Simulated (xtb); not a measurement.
xtb 6.7.1, GFN1-xTB: Sr(NMe2)(acac)(OH2)2 (CC1=CC(C)=[O]->[Sr](<-[OH2])(<-[OH2])([O]1)[N](C)C), 30 atoms. The geometry is a generated start, not checked to be a minimum at this level.

- run flags: --grad
- method: GFN1-xTB
- --acc: 1 (default)
- --etemp (K): 300 (default)
- basis functions: 92
- valence electrons: 76

```xyz
30

Sr    -0.8669     0.2270     1.2618
N      0.4669    -1.7561     1.1210
C      1.1945    -2.2336     2.2787
C      1.3214    -1.8199    -0.0428
H      1.5647    -3.2539     2.0961
H      2.0702    -1.6086     2.5232
H      0.5321    -2.2585     3.1443
H      2.2106    -1.1726     0.0410
H      1.6809    -2.8489    -0.1965
H      0.7584    -1.5128    -0.9246
C     -1.0007     1.0147    -3.1469
C     -0.6703     1.2142    -1.6793
C      0.1403     2.2975    -1.3400
C      0.5676     2.6216    -0.0466
C      1.4395     3.8541     0.0998
O      0.3019     1.9680     0.9884
O     -1.1660     0.3824    -0.8756
H     -0.5079     1.7451    -3.7797
H     -0.6980     0.0119    -3.4435
H     -2.0789     1.0875    -3.2796
H      0.4735     2.9417    -2.1397
H      2.4733     3.5854    -0.1155
H      1.1354     4.6364    -0.5897
H      1.3856     4.2191     1.1238
O     -1.6929    -3.1549     0.6271
H     -0.7719    -2.7458     0.8251
H     -1.7947    -3.0672    -0.3248
O     -2.7056    -1.0825     1.8646
H     -2.4405    -1.9231     1.3852
H     -3.3225    -1.3684     2.5450
```

One run each on 1 thread. Values of broydamp tried: 0.02, 0.05, 0.1, 0.2, 0.4 (default), 0.6, 0.8, 1.

Predict the course of the SCC iterations along this series.

Fewest SCC iterations, within one of each other: 0.4 (default) with 17, 0.6 with 17, 0.8 with 18, 1 with 18. The count rises to 33 at 0.02. All converge to one solution.

| broydamp | SCC iterations | end |
|---|---|---|
| 0.02 | 33 | same solution |
| 0.05 | 25 | same solution |
| 0.1 | 24 | same solution |
| 0.2 | 24 | same solution |
| 0.4 (default) | 17 | same solution |
| 0.6 | 17 | same solution |
| 0.8 | 18 | same solution |
| 1 | 18 | same solution |
